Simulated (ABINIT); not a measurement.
# A self-consistent single point of HfC (Fm-3m, 2 atoms in the cell) with ABINIT

Level of theory: PBEsol, norm-conserving pseudopotentials (PseudoDojo nc-sr-04 PBEsol standard) (plane waves; ABINIT).

The input file:

```
# HfC, PseudoDojo nc-sr-04 PBEsol standard
pp_dirpath "./"
pseudos "Hf.upf, C.upf"
acell 6.1925017677 6.1925017677 6.1925017677
rprim
        -0.0000000000    0.7071067812    0.7071067812
         0.7071067812    0.0000000000    0.7071067812
         0.7071067812    0.7071067812   -0.0000000000
natom 2
ntypat 2
znucl 72 6
typat 1 2
xcart
         0.0000000000    0.0000000000    0.0000000000
         2.3171400000    2.3171400000    2.3171400000
      Angstrom
ecut 41
ixc -116133
occopt 6
tsmear 0.00367493
nband 13
kptopt 1
ngkpt 8 8 8
nshiftk 1
shiftk 0 0 0
nstep 50
toldfe 1.0e-09
prtwf 0
prtden 0
prtvol 1
```

Output (repeated stretches shortened):

```
 Symmetries : space group Fm -3 m (#225); Bravais cF (face-center cubic)

 -outvars: echo values of preprocessed input variables --------
            acell      6.1925017677E+00  6.1925017677E+00  6.1925017677E+00 Bohr
             ecut      4.10000000E+01 Hartree
              ixc     -116133
         kptrlatt        8    0    0      0    8    0      0    0    8
          kptrlen      4.95400141E+01
            natom           2
            nband          13
            ngfft          36      36      36
             nkpt          29
            nstep          50
             nsym          48
           ntypat           2
           occopt           6
            rprim     -0.0000000000E+00  7.0710678120E-01  7.0710678120E-01
                       7.0710678120E-01  0.0000000000E+00  7.0710678120E-01
                       7.0710678120E-01  7.0710678120E-01 -0.0000000000E+00
          spgroup         225
           toldfe      1.00000000E-09 Hartree
           tsmear      3.67493000E-03 Hartree
            typat      1  2
             xred      0.0000000000E+00  0.0000000000E+00  0.0000000000E+00
                       5.0000000000E-01  5.0000000000E-01  5.0000000000E-01
            znucl       72.00000    6.00000

== DATASET  1 ==================================================================

 Real(R)+Recip(G) space primitive vectors, cartesian coordinates (Bohr,Bohr^-1):
 R(1)=  0.0000000  4.3787600  4.3787600  G(1)= -0.1141876  0.1141876  0.1141876
 R(2)=  4.3787600  0.0000000  4.3787600  G(2)=  0.1141876 -0.1141876  0.1141876
 R(3)=  4.3787600  4.3787600  0.0000000  G(3)=  0.1141876  0.1141876 -0.1141876
 Unit cell volume ucvol=  1.6791265E+02 bohr^3
 Angles (23,13,12)=  6.00000000E+01  6.00000000E+01  6.00000000E+01 degrees

 getcut: wavevector=  0.0000  0.0000  0.0000  ngfft=  36  36  36
         ecut(hartree)=     41.000   => boxcut(ratio)=   2.01688

12 -116133 3 -1 1656                          pspcod,pspxc,lmax,lloc,mmax
     nproj     2     2     2     2

12 -116133 1 -1 1248                          pspcod,pspxc,lmax,lloc,mmax
     nproj     2     2     0     0

   4.21438528E+02                                ecore*ucvol(ha*bohr**3)

_setup2: Arith. and geom. avg. npw (full set) are    2105.643    2105.618

--- !BeginCycle
solver: {iscf: 7, nstep: 50, nline: 4, wfoptalg: 0, }
tolerances: {toldfe: 1.00E-09, }
...

     iter   Etot(hartree)      deltaE(h)  residm     vres2
 ETOT  1  -62.282160849469    -6.228E+01 9.487E-02 8.160E+02
 ETOT  2  -62.255574531469     2.659E-02 1.345E-02 1.064E+03
 ETOT  3  -62.460256516337    -2.047E-01 1.077E-02 5.647E-01
 ETOT  4  -62.460480464083    -2.239E-04 3.555E-03 8.121E-02
 ETOT  5  -62.460490850541    -1.039E-05 6.535E-04 3.377E-02
 ETOT  6  -62.460497965317    -7.115E-06 1.310E-03 1.932E-03
 ETOT  7  -62.460498377234    -4.119E-07 2.404E-04 3.291E-05
 ETOT  8  -62.460498384065    -6.831E-09 4.145E-04 6.615E-07
 ETOT  9  -62.460498384212    -1.469E-10 6.942E-05 8.585E-10
 ETOT 10  -62.460498384211     7.319E-13 1.232E-04 6.015E-12

 At SCF step   10, etot is converged :
  for the second time, diff in etot=  7.319E-13 < toldfe=  1.000E-09

 Cartesian components of stress tensor (hartree/bohr^3)
  sigma(1 1)=  1.31381776E-04  sigma(3 2)=  0.00000000E+00
  sigma(2 2)=  1.31381776E-04  sigma(3 1)=  0.00000000E+00
  sigma(3 3)=  1.31381776E-04  sigma(2 1)=  0.00000000E+00

 ----iterations are completed or convergence reached----

 reduced coordinates (array xred) for    2 atoms
       0.000000000000      0.000000000000      0.000000000000
       0.500000000000      0.500000000000      0.500000000000
 cartesian forces (eV/Angstrom) at end:
    1     -0.00000000000000    -0.00000000000000    -0.00000000000000
    2     -0.00000000000000    -0.00000000000000    -0.00000000000000
 frms,max,avg= 0.0000000E+00 0.0000000E+00   0.000E+00  0.000E+00  0.000E+00 e/A
 length scales=  6.192501767700  6.192501767700  6.192501767700 bohr
              =  3.276930799620  3.276930799620  3.276930799620 angstroms
 Fermi (or HOMO) energy (hartree) =   0.40882   Average Vxc (hartree)=  -0.47543
 Eigenvalues (hartree) for nkpt=  29  k points:
 kpt#   1, nband= 13, wtk=  0.00195, kpt=  0.0000  0.0000  0.0000 (reduced coord)
  -1.83048   -0.67086   -0.67086   -0.67086   -0.04292    0.44937    0.44937    0.44937
   0.46050    0.46050    0.46050    0.53561    0.53561
      occupation numbers for kpt#   1
   2.00000    2.00000    2.00000    2.00000    2.00000    0.00000    0.00000    0.00000
   0.00000    0.00000    0.00000    0.00000    0.00000
 prteigrs : prtvol=0 or 1, do not print more k-points.

--- !EnergyTerms
comment             : Components of total free energy in Hartree
kinetic             :  1.85163566272868E+01
hartree             :  6.51342281266542E+00
xc                  : -1.63150348999838E+01
Ewald energy        : -4.78555738515463E+01
psp_core            :  2.50986762596207E+00
local_psp           : -2.82517977050806E+01
non_local_psp       :  2.42228325225732E+00
internal            : -6.24604761384391E+01
'-kT*entropy'       : -2.22457717128277E-05
total_energy        : -6.24604983842109E+01
total_energy_eV     : -1.69963659761967E+03
band_energy         : -5.79368338267970E+00
...

-Cartesian components of stress tensor (GPa)         [Pressure= -3.8654E+00 GPa]
- sigma(1 1)=  3.86538466E+00  sigma(3 2)=  0.00000000E+00
- sigma(2 2)=  3.86538466E+00  sigma(3 1)=  0.00000000E+00
- sigma(3 3)=  3.86538466E+00  sigma(2 1)=  0.00000000E+00

 Calculation completed.
```

The run converged in 10 iterations.

The starting cell comes from a database of computed structures (which also holds hypothetical and non-ambient phases and stackings), without a prior relaxation at this level. With a pressure of about -4 GPa the cell is away from its equilibrium volume at this level.
